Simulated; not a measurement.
An input (r2SCAN, no SOC):

Input:
```yaml
crystal:
  lattice:
    - [1.705797189, 0, 0]
    - [-0.8528985945, 1.4772636993, 0]
    - [0, 0, 7.4081566661]
  atoms:
    - { symbol: B, position: [0.3333333333, 0.6666666667, 0.75] }
    - { symbol: B, position: [0.6666666667, 0.3333333333, 0.25] }
basis: { ecutwfc: 500, ecutrho_ratio: 4, xc_grid: 4, fft_grid_basis: typed }
kpoints: { mp_grid: { grid: [31, 31, 7] } }
hamiltonian:
  xc: r2scan
  dispersion: none
  pseudopotentials: { kind: paw }
scf: { occupations: { method: fermi_dirac, width: 0.05 }, convergence: { dr2_threshold: 0.0000000002 } }
output: { forces: true, stress: true }
checkpoint: { write: state.ck, write_every: 1000 }
```

**Question.** Which set-up lines will the program print for symmetry, k-points, plane waves at Γ and bands?

**Answer.** Space group P63/mmc (ITA 194) with 24 operations, k-points 384 of 6727, 477 plane waves at Γ, 7 bands.

A substituted structure is a hypothetical phase: it was relaxed in the symmetry of its start and not tested for stability.
